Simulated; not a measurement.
## Effect of uniaxial strain ε_zz = −0.20 % on MoS2

The parent structure is MoS$_{2}$ in the 3R-MoS2 type structure (space group R3m, No. 160; layered, stacked along the Cartesian z axis).

```yaml
crystal:
  lattice:
    - [1.55780, 0.89940, 5.78545]
    - [-1.55780, 0.89940, 5.78545]
    - [0.00000, -1.79879, 5.78545]
  atoms:
    - { symbol: Mo, position: [0.00004, 0.00004, 0.00004] }
    - { symbol: S, position: [0.75647, 0.75647, 0.75647] }
    - { symbol: S, position: [0.57679, 0.57679, 0.57679] }
```

Cartesian axes are those of the cell as printed.

Now apply this change: uniaxial strain ε_zz = −0.20 %, all other strain components held at zero; the atoms relax in the strained cell.

The values are results of plane-wave PAW DFT at the PBEsol-D3(BJ) level (unnamed code 420 eV), no spin-orbit coupling, not measurements. Γ-centred 12×12×12 mesh, Fermi–Dirac width 0.05 eV.

```csv
quantity,base,changed,shift
volume per atom,16.21 Å³,16.18 Å³,-0.03 Å³
shortest interatomic distance,2.380 Å,2.379 Å,-0.0003 Å
energy relative to the base (free energy F),0 meV/atom,0.0 meV/atom,0.0 meV/atom
"pressure (mean of the normal stresses, compression positive)",0.00 GPa,0.09 GPa,+0.09 GPa
band gap,0.50 eV,0.49 eV,-0.01 eV
gap character,"indirect, T → Γ–S₀ (56 % along)","indirect, T → Γ–S₀ (56 % along)",–
smallest direct gap,1.87 eV,1.87 eV,0.00 eV
width of the top valence band,2.06 eV,2.07 eV,+0.01 eV
hole mass,"1.1 mₑ along k, 0.46 mₑ across (at T)","1.2 mₑ along k, 0.45 mₑ across (at T)",–
"stress (xx, yy, zz, yz, xz, xy; compression positive)",–,"(0.05, 0.05, 0.17, 0.00, 0.00, 0.00) GPa",–
```

Final structure:

```yaml
crystal:
  lattice:
    - [1.55780, 0.89940, 5.77388]
    - [-1.55780, 0.89940, 5.77388]
    - [0.00000, -1.79879, 5.77388]
  atoms:
    - { symbol: Mo, position: [0.00004, 0.00004, 0.00004] }
    - { symbol: S, position: [0.75663, 0.75663, 0.75663] }
    - { symbol: S, position: [0.57663, 0.57663, 0.57663] }
```

Cost of the whole job for the changed cell (relaxation, final SCF and bands): about 110 core-seconds (a rough figure).

Effective masses come from finite differences of ±0.01 Å⁻¹. Along k means along the line from Γ to the band edge. Stability against distortions was not tested.
